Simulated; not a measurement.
```xyz
96
Lattice="6.4363 0.0000 0.0000 -3.2181 5.5740 0.0000 0.0000 0.0000 31.2559" Properties=species:S:1:pos:R:3 pbc="T T T"
Ga    -0.0060     1.8545     0.0159
Ga    -1.6086     4.6453     0.0177
Ga     3.2244     1.8537     0.0103
Ga     1.6085     4.6525     0.0103
N     -0.0022     1.8567     1.9923
N     -1.6086     4.6453     1.9937
N      3.2204     1.8561     1.9887
N      1.6086     4.6479     1.9887
Ga     1.6095     0.9295     2.6341
Ga     0.0006     3.7161     2.6341
Ga     4.8268     0.9288     2.6396
Ga     3.2176     3.7157     2.6319
N      1.6092     0.9295     4.6117
N      0.0005     3.7159     4.6117
N      4.8271     0.9289     4.6153
N      3.2177     3.7157     4.6100
Ga     0.0004     1.8582     5.2569
Ga    -1.6094     4.6448     5.2547
Ga     3.2178     1.8586     5.2568
Ga     1.6094     4.6444     5.2568
N      0.0002     1.8581     7.2339
N     -1.6094     4.6448     7.2322
N      3.2180     1.8585     7.2338
N      1.6095     4.6447     7.2338
Ga     1.6094     0.9285     7.8769
Ga    -0.0003     3.7165     7.8769
Ga     4.8270     0.9289     7.8770
Ga     3.2185     3.7162     7.8790
N      1.6096     0.9283     9.8537
N     -0.0003     3.7168     9.8537
N      4.8268     0.9287     9.8537
N      3.2185     3.7162     9.8574
Ga     0.0003     1.8582    10.4949
Ga    -1.6079     4.6457    10.5013
Ga     3.2179     1.8568    10.4993
Ga     1.6080     4.6454    10.4993
N      0.0006     1.8583    12.4684
N     -1.6070     4.6462    12.4811
N      3.2177     1.8559    12.4774
N      1.6070     4.6457    12.4774
Ga     1.6062     0.9320    13.1246
Ga     0.0012     3.7120    13.1246
Ga     4.8302     0.9307    13.1204
Ga     3.2170     3.7153    13.1163
N      1.5736     0.9518    15.1072
N      0.0020     3.6739    15.1072
N      4.8632     0.9498    15.0984
N      3.2161     3.7148    15.0902
Al    -0.0030     1.8562    15.7229
Ga    -1.6069     4.6462    15.7212
Ga     3.2212     1.8538    15.7295
Ga     1.6070     4.6498    15.7295
N     -0.0372     1.8365    17.6410
N     -1.6075     4.6459    17.6900
N      3.2529     1.8348    17.7065
N      1.6064     4.6867    17.7065
Ga     1.5994     0.9365    18.3151
Ga     0.0017     3.7039    18.3151
Al     4.8364     0.9343    18.3081
Ga     3.2154     3.7144    18.3162
N      1.5720     0.9537    20.2931
N      0.0029     3.6715    20.2931
N      4.8677     0.9524    20.2270
N      3.2166     3.7151    20.2828
Al    -0.0089     1.8529    20.8996
Ga    -1.6055     4.6471    20.9025
Ga     3.2282     1.8496    20.9014
Ga     1.6068     4.6579    20.9014
N     -0.0403     1.8347    22.8171
N     -1.6066     4.6464    22.8698
N      3.2555     1.8324    22.8800
N      1.6056     4.6901    22.8800
Ga     1.5993     0.9374    23.4903
Ga     0.0024     3.7033    23.4903
Al     4.8362     0.9342    23.4885
Ga     3.2147     3.7140    23.4873
N      1.5716     0.9547    25.4691
N      0.0036     3.6706    25.4691
N      4.8680     0.9525    25.4063
N      3.2157     3.7146    25.4537
Al    -0.0088     1.8529    26.0792
Ga    -1.6071     4.6461    26.0741
Ga     3.2278     1.8513    26.0770
Ga     1.6082     4.6567    26.0770
N     -0.0402     1.8348    28.0001
N     -1.6091     4.6450    28.0395
N      3.2558     1.8349    28.0545
N      1.6079     4.6891    28.0545
Ga     1.6029     0.9338    28.6611
Ga     0.0010     3.7083    28.6611
Al     4.8328     0.9322    28.6632
Ga     3.2161     3.7148    28.6687
N      1.6069     0.9309    30.6348
N      0.0006     3.7132    30.6348
N      4.8299     0.9306    30.5809
N      3.2175     3.7156    30.6399
```

Methods: PBE (plane waves to 420 eV, PAW); HSE06 (plane waves to 420 eV, PAW). Geometries and values that name no level are of the first. Scalar-relativistic, without spin–orbit coupling; PBE gaps are too small against experiment. Its k-point mesh 4×4×1, Fermi–Dirac width 0.01 eV. HSE06 ran on meshes of its own (9×9×4, 3×3×3); its edges and gaps are taken over the mesh and over extra points off it, mostly where PBE has its edges.

### Question
This cell holds two materials in layers. Name them, and give its gap and band alignment.

### Answer
A (0001) superlattice of 6 layers of GaN and 6 of Al0.25Ga0.75N (both in the wurtzite type), in-plane lattice that of GaN; the cell holds Ga42N48Al6 (the alloy is one fixed pattern in a 16-atom cell, repeated, and so ordered). Offsets are the edge of Al0.25Ga0.75N less that of GaN.
The PBE gap of the superlattice over the mesh and listed points off it is 1.87 eV. The slope of the mean potential energy in GaN is -0.7 MV/cm × e, the slope of the mean potential energy in Al0.25Ga0.75N is +0.7 MV/cm × e and the valence offset, Al0.25Ga0.75N less GaN (PBE) comes out as -0.17 eV. The conduction offset, Al0.25Ga0.75N less GaN (PBE) is +0.32 eV, the alignment (PBE) is type I (straddling) and the valence offset, Al0.25Ga0.75N less GaN (HSE06 edges on the PBE line-up) comes out as -0.19 eV. The conduction offset, Al0.25Ga0.75N less GaN (HSE06 edges on the PBE line-up) comes out as +0.32 eV and the alignment (HSE06 edges on the PBE line-up) is type I (straddling).
